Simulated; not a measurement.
Seebeck coefficient (μV/K, mean over directions) of n-type CsCaH$_{3}$ (Pm-3m) against carrier density, the program with PBEsol, rigid bands. Computed gap 2.88 eV; densities at which minority carriers matter at this gap, or further valleys turn the trend, are left out. Conductivity mass 0.46 mₑ (harmonic mean over directions), N_c = 2.3e19 cm⁻³ at 300 K.

```
electron density  300 K  500 K
----------------  -----  -----
1e16 cm⁻³             ?   -947
1e17 cm⁻³          -681   -749
1e18 cm⁻³          -483   -550
3e18 cm⁻³          -389   -456
1e19 cm⁻³          -288      ?
3e19 cm⁻³          -200   -262
1e20 cm⁻³          -116      ?
3e20 cm⁻³           -63   -100
1e21 cm⁻³           -30    -50
```

### Question
Fill in the missing entries.

### Answer

- 1e16 cm⁻³, 300 K: -879
- 1e19 cm⁻³, 500 K: -353
- 1e20 cm⁻³, 500 K: -169

Rigid bands with a gap fixed in temperature, one relaxation time for all states, no polarons or phonon drag, and whether or not such doping can be reached. Spin-orbit coupling is left out.

Computed structure, not matched to a measured one here, so possibly hypothetical: CsCaH3 (Pm-3m).
